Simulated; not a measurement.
We look at the energy change from cell B to cell A (1 Ti replaced by Hf). Reaction: cell B + Hf (hcp) → cell A + Ti (hcp). Negative: the products are lower in energy.

Cell A: a cell of composition HfAl63N63, 3.43 g/cm³, lattice held at the given values, so it may be under stress; spin state with PBE: run without spin, k-point mesh 2×2×2.
```
CELL_PARAMETERS angstrom
     12.44800     0.00000     0.00000
     -6.22400    10.78028     0.00000
      0.00000     0.00000     9.96400
ATOMIC_POSITIONS crystal
  Al 0.00006 0.00006 0.99883
  N  0.08308 0.16652 0.05909
  Al 0.08356 0.16713 0.24987
  N  0.00096 0.00101 0.30871
  Al 0.99850 0.99863 0.49933
  N  0.08156 0.16506 0.55885
  Al 0.08193 0.16527 0.74964
  N  0.99934 0.99914 0.80808
  Al 0.00011 0.25010 0.99963
  N  0.08290 0.41652 0.05886
  Al 0.08319 0.41675 0.24927
  N  0.00031 0.25051 0.30893
  Al 0.99990 0.25007 0.49974
  N  0.08231 0.41697 0.55904
  Al 0.08298 0.41677 0.75011
  N  0.00008 0.25002 0.80860
  Al 0.00014 0.50024 0.99966
  N  0.08356 0.66707 0.05792
  Al 0.08360 0.66715 0.24920
  N  0.00020 0.50035 0.30826
  Al 0.00025 0.50045 0.49895
  N  0.08349 0.66693 0.55798
  Al 0.08323 0.66640 0.74900
  N  0.00005 0.50006 0.80892
  Al 0.99971 0.74974 0.99801
  N  0.08299 0.91630 0.05820
  Al 0.08314 0.91661 0.24936
  N  0.00055 0.75007 0.30894
  Al 0.99807 0.74984 0.49933
  N  0.08258 0.91613 0.55839
  Al 0.08259 0.91589 0.74928
  N  0.99865 0.74894 0.80666
  Al 0.24970 0.99935 0.99975
  N  0.33306 0.16606 0.05970
  Al 0.33339 0.16673 0.25054
  N  0.24997 0.99989 0.30871
  Al 0.24941 0.99877 0.49953
  N  0.33304 0.16603 0.55942
  Al 0.33266 0.16526 0.75058
  N  0.24933 0.99861 0.80863
  Al 0.24949 0.24905 0.00095
  N  0.33207 0.41592 0.05920
  Al 0.33352 0.41675 0.25010
  N  0.25000 0.25020 0.30979
  Al 0.24768 0.24715 0.49999
  N  0.32364 0.41240 0.56391
  Al 0.32898 0.41359 0.75666
  N  0.24797 0.24698 0.81016
  Al 0.24944 0.50023 0.00071
  N  0.33225 0.66631 0.05823
  Al 0.33251 0.66734 0.24820
  N  0.24989 0.50031 0.30860
  Al 0.24706 0.50031 0.49873
  N  0.33959 0.66682 0.55694
  Al 0.33630 0.66659 0.74927
  N  0.24902 0.50009 0.81020
  Al 0.25008 0.74974 0.99802
  N  0.33336 0.91630 0.05820
  Al 0.33352 0.91661 0.24936
  N  0.24957 0.75007 0.30894
  Al 0.25182 0.74984 0.49933
  N  0.33359 0.91613 0.55839
  Al 0.33334 0.91589 0.74928
  N  0.25034 0.74894 0.80666
  Al 0.50005 0.00006 0.99884
  N  0.58349 0.16652 0.05909
  Al 0.58362 0.16713 0.24987
  N  0.50010 0.00101 0.30872
  Al 0.50018 0.99863 0.49934
  N  0.58354 0.16506 0.55885
  Al 0.58339 0.16527 0.74964
  N  0.49986 0.99914 0.80809
  Al 0.49961 0.24905 0.00095
  N  0.58390 0.41592 0.05920
  Al 0.58327 0.41675 0.25010
  N  0.50024 0.25019 0.30979
  Al 0.49952 0.24715 0.49999
  N  0.58881 0.41240 0.56392
  Al 0.58467 0.41359 0.75666
  N  0.49907 0.24698 0.81016
  Al 0.49989 0.49974 0.00403
  N  0.58331 0.66657 0.06096
  Al 0.58440 0.66874 0.25660
  N  0.50006 0.50008 0.30594
  Hf 0.50933 0.51861 0.52437
  Al 0.58272 0.66541 0.75548
  N  0.49676 0.49346 0.81175
  Al 0.50052 0.75046 0.00372
  N  0.58467 0.91882 0.05747
  Al 0.58428 0.91962 0.24707
  N  0.49842 0.75409 0.30113
  Al 0.50984 0.75213 0.49189
  N  0.58432 0.91604 0.55881
  Al 0.58338 0.91546 0.75016
  N  0.50041 0.75086 0.81337
  Al 0.75057 0.00109 0.99839
  N  0.83373 0.16742 0.05855
  Al 0.83376 0.16747 0.24941
  N  0.75058 0.00110 0.30842
  Al 0.75047 0.00089 0.49932
  N  0.83364 0.16723 0.55866
  Al 0.83340 0.16675 0.74943
  N  0.75030 0.00054 0.80791
  Al 0.75004 0.25010 0.99963
  N  0.83367 0.41652 0.05886
  Al 0.83361 0.41675 0.24927
  N  0.75025 0.25051 0.30893
  Al 0.75022 0.25007 0.49974
  N  0.83472 0.41697 0.55904
  Al 0.83384 0.41677 0.75011
  N  0.74999 0.25002 0.80860
  Al 0.75084 0.50023 0.00071
  N  0.83412 0.66631 0.05822
  Al 0.83488 0.66734 0.24819
  N  0.75048 0.50031 0.30860
  Al 0.75330 0.50031 0.49873
  N  0.82728 0.66682 0.55694
  Al 0.83033 0.66659 0.74927
  N  0.75112 0.50009 0.81020
  Al 0.74999 0.75046 0.00372
  N  0.83421 0.91882 0.05746
  Al 0.83539 0.91962 0.24707
  N  0.75573 0.75410 0.30112
  Al 0.74235 0.75213 0.49187
  N  0.83178 0.91604 0.55881
  Al 0.83213 0.91546 0.75016
  N  0.75049 0.75085 0.81336
```

Cell B: a cell of composition TiAl63N63, 3.27 g/cm³, lattice held at the given values, so it may be under stress; spin state with PBE: net moment 2.0 μB a cell, k-point mesh 2×2×2.
```xyz
127
Lattice="12.4480 0.0000 0.0000 -6.2240 10.7803 0.0000 0.0000 0.0000 9.9640" Properties=species:S:1:pos:R:3 pbc="T T T"
Al    -0.0016     0.0002    -0.0017
N     -0.0021     1.7967     0.5900
Al    -0.0026     1.7973     2.4929
N     -0.0013     0.0008     3.0799
Al    -0.0074    -0.0154     4.9812
N     -0.0071     1.7828     5.5693
Al    -0.0038     1.7929     7.4716
N     -0.0040    -0.0034     8.0589
Al    -1.5578     2.6951     0.0001
N     -1.5590     4.4908     0.5901
Al    -1.5599     4.4908     2.4911
N     -1.5584     2.6947     3.0806
Al    -1.5603     2.6896     4.9833
N     -1.5707     4.4862     5.5714
Al    -1.5611     4.4916     7.4733
N     -1.5579     2.6940     8.0608
Al    -3.1131     5.3917     0.0001
N     -3.1129     7.1886     0.5863
Al    -3.1129     7.1888     2.4876
N     -3.1129     5.3931     3.0779
Al    -3.1131     5.3924     4.9801
N     -3.1131     7.1887     5.5695
Al    -3.1130     7.1887     7.4725
N     -3.1130     5.3923     8.0629
Al    -4.6685     8.0880    -0.0015
N     -4.6687     9.8851     0.5871
Al    -4.6683     9.8854     2.4892
N     -4.6651     8.0896     3.0764
Al    -4.6607     8.0935     4.9772
N     -4.6669     9.8857     5.5700
Al    -4.6686     9.8824     7.4724
N     -4.6698     8.0873     8.0614
Al     3.1111     0.0028    -0.0003
N      3.1111     1.7994     0.5909
Al     3.1112     1.8009     2.4929
N      3.1111     0.0047     3.0797
Al     3.1111     0.0060     4.9823
N      3.1110     1.8028     5.5734
Al     3.1112     1.7996     7.4760
N      3.1111     0.0023     8.0612
Al     1.5540     2.6956     0.0053
N      1.5552     4.4950     0.5915
Al     1.5553     4.4958     2.5021
N      1.5531     2.6969     3.0816
Al     1.5499     2.6889     4.9819
N      1.4933     4.4747     5.5926
Al     1.5309     4.4872     7.4883
N      1.5514     2.6908     8.0665
Al    -0.0051     5.3933     0.0078
N     -0.0015     7.1905     0.5881
Al    -0.0062     7.1900     2.4903
N     -0.0065     5.3926     3.0794
Al    -0.0271     5.3966     4.9822
N     -0.0243     7.1893     5.5709
Al    -0.0011     7.1859     7.4703
N     -0.0108     5.3946     8.0722
Al    -1.5574     8.0881    -0.0014
N     -1.5571     9.8852     0.5871
Al    -1.5574     9.8854     2.4891
N     -1.5608     8.0896     3.0764
Al    -1.5656     8.0936     4.9772
N     -1.5589     9.8857     5.5700
Al    -1.5573     9.8825     7.4724
N     -1.5561     8.0873     8.0615
Al     6.2237     0.0005    -0.0017
N      6.2241     1.7968     0.5899
Al     6.2247     1.7973     2.4929
N      6.2233     0.0009     3.0799
Al     6.2295    -0.0152     4.9810
N      6.2289     1.7829     5.5692
Al     6.2257     1.7930     7.4713
N      6.2260    -0.0032     8.0590
Al     4.6682     2.6958     0.0053
N      4.6670     4.4950     0.5917
Al     4.6670     4.4960     2.5024
N      4.6691     2.6970     3.0814
Al     4.6721     2.6891     4.9816
N      4.7280     4.4755     5.5920
Al     4.6913     4.4874     7.4883
N      4.6708     2.6912     8.0664
Al     3.1112     5.3955     0.0066
N      3.1110     7.1897     0.5921
Al     3.1111     7.1957     2.5115
N      3.1113     5.4020     3.0788
Ti     3.1103     5.5587     5.1131
Al     3.1108     7.1817     7.4449
N      3.1111     5.3750     8.0426
Al     1.5583     8.0851     0.0036
N      1.5555     9.8836     0.5860
Al     1.5531     9.8854     2.4893
N      1.5453     8.0922     3.0732
Al     1.5791     8.0348     4.9895
N      1.5643     9.8507     5.5694
Al     1.5576     9.8779     7.4716
N      1.5597     8.0830     8.0584
Al     9.3350     0.0008    -0.0012
N      9.3349     1.7965     0.5885
Al     9.3349     1.7957     2.4915
N      9.3350    -0.0013     3.0779
Al     9.3351    -0.0165     4.9793
N      9.3349     1.7821     5.5694
Al     9.3349     1.7936     7.4716
N      9.3350    -0.0019     8.0605
Al     7.7796     2.6951    -0.0001
N      7.7811     4.4907     0.5901
Al     7.7822     4.4906     2.4912
N      7.7804     2.6948     3.0806
Al     7.7821     2.6898     4.9832
N      7.7923     4.4863     5.5712
Al     7.7831     4.4916     7.4731
N      7.7799     2.6941     8.0607
Al     6.2273     5.3931     0.0078
N      6.2237     7.1905     0.5879
Al     6.2286     7.1898     2.4900
N      6.2290     5.3926     3.0790
Al     6.2486     5.3967     4.9818
N      6.2460     7.1892     5.5713
Al     6.2231     7.1858     7.4706
N      6.2329     5.3946     8.0723
Al     4.6637     8.0848     0.0035
N      4.6666     9.8835     0.5860
Al     4.6688     9.8853     2.4892
N      4.6771     8.0921     3.0728
Al     4.6433     8.0352     4.9888
N      4.6579     9.8507     5.5694
Al     4.6642     9.8777     7.4717
N      4.6622     8.0828     8.0584
```

Reference: Ti (hcp, P6₃/mmc), 2 atoms in the cell; spin state with PBE: run without spin, k-point mesh 24×24×14 on the run's own vectors. Conventional cell: a = b = 2.940 Å, c = 4.654 Å, α = β = 90.00°, γ = 120.00°.

Reference: Hf (hcp, P6₃/mmc), 2 atoms in the cell, k-point mesh 24×24×12 on the run's own vectors. Conventional cell: a = 3.204 Å, b = 3.204 Å, c = 5.072 Å, α = 90.00°, β = 90.00°, γ = 120.00°.

All numbers come from an electronic-structure code, plane waves with PAW, the program's default PAW set, cutoff 420 eV, 500 eV for r2SCAN. The structures are at rest with PBE, within the held lattices; other levels are single points on them. Neutral cells; Fermi-Dirac smearing of at most 0.10 eV in the solids, energies taken to zero width. The lattices are those relaxed with PBE or held as stated, so at other levels the solids can be strained, which adds to the spread. Larger cells are relaxed from a start prepared with the learned potential CHGNet till forces fall under 0.03 eV/Å, which some starts already meet. A dispersion term (D3(BJ), or D4 for r2SCAN) was computed beside these levels and is taken off wherever the name lacks it. The PAW files were made for PBE and serve at the other functionals too. Space groups of crystals are read within 0.01 Å. Static lattices, no vibrational contributions. Cells are local rest points, mostly with their start's symmetry. The runs are scalar-relativistic, without spin-orbit coupling. No search over spin orders was made beyond those shown. No correction for cell size. Cell A has symmetry Cm within 0.02 Å and got no random move, so less symmetric positions, which may lie lower, weren't tried.

Estimate the value that r2SCAN returns for this input.

0.94 eV, for cell B + Hf (hcp) → cell A + Ti (hcp).

List the value at the remaining levels and say how far they part.


| Level | value (eV) | less r2SCAN |
|---|---|---|
| PBE | 0.79 | -0.15 |

The levels shown span 0.15 eV, from PBE (0.79) to r2SCAN (0.94).
